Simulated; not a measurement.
Antifluorite Li₂S

Calculation: LDA (plane waves, PAW).

Settings: plane-wave cutoff 520 eV, 12×12×12 k mesh, perturbation theory, force constants from a 4×4×4 q mesh, scalar-relativistic PAW data made under PBE.

Cell: relaxed at this level.

```
Item                       Value
-----------------  -------------
zero-point energy  0.058 eV/atom
```

The result took around 11 core-minutes (rough).
